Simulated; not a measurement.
MgI2 monolayer (MgI2 octahedral (1T)), space group P-3m1.

The geometry comes from a PBE+D3(BJ) relaxation.

```xyz
3
Lattice="4.1333 0.0000 0.0000 -2.0667 3.5795 0.0000 0.0000 0.0000 21.4000" Properties=species:S:1:pos:R:3 pbc="T T T"
I      2.0667     1.1932     9.0178
Mg     0.0000     0.0000    10.7000
I      0.0000     2.3864    12.3822
```

These are PBE+D3(BJ) with spin-orbit coupling (plane waves to 420 eV, PAW) values and carry that method's errors. PBE gaps are too small against experiment. Its k-point mesh 9×9×1, Fermi–Dirac width 0.01 eV.

List the levels next to the gap at Γ of this cell's own (folded) zone, from the top of the valence band (the table ends after a fixed count of bands, which can cut a degenerate set).


| band | E − E_v (eV) |
|---|---|
| v8 | -0.981 |
| v7 | -0.981 |
| v6 | -0.416 |
| v5 | -0.416 |
| v4 | -0.285 |
| v3 | -0.285 |
| v2 | 0.000 |
| v1 | 0.000 |
| c1 | 3.732 |
| c2 | 3.732 |
| c3 | 4.591 |
| c4 | 4.591 |
| c5 | 5.609 |
| c6 | 5.609 |
| c7 | 5.633 |
| c8 | 5.633 |
